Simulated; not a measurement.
## PBE against r2SCAN: ZnCu2SnS4, isotropic strain +3.15 %

The parent structure is ZnCu2SnS4 (space group I-4, No. 82; a = 5.468 Å, c = 10.935 Å).

(Cell as relaxed with PBE.)

Levels (PAW): PBE (420 eV, spin-orbit coupling left out); r2SCAN (500 eV, spin-orbit coupling left out).

Each level relaxes its own structure.

```tsv
base	PBE	r2SCAN
volume per atom	20.44 Å³	19.83 Å³
lattice parameter a	10.334 bohr	10.231 bohr
band gap	zero	0.47 eV
```

Now apply this change: an isotropic linear strain of +3.15 %, atoms relaxed at fixed cell.

```csv
quantity,PBE,r2SCAN
largest internal atomic displacement,0.021 Å,0.025 Å
"pressure (mean of the normal stresses, compression positive)",-5.0 GPa,-5.7 GPa
band gap,zero,0.22 eV
```

PBE's pressure lies 0.7 GPa above r2SCAN's; they disagree on the band gap. Neither level is exact; r2SCAN is the comparison here, not a measurement.

Whether these cells are dynamically stable was not tested. All final runs are without spin polarisation. Gaps under 0.05 eV, about the width of the smearing, are given as zero. The zero or small gap of ZnCu2SnS4 and ZnCu2SnS4 under isotropic strain +3.15 % can change with the level of theory.
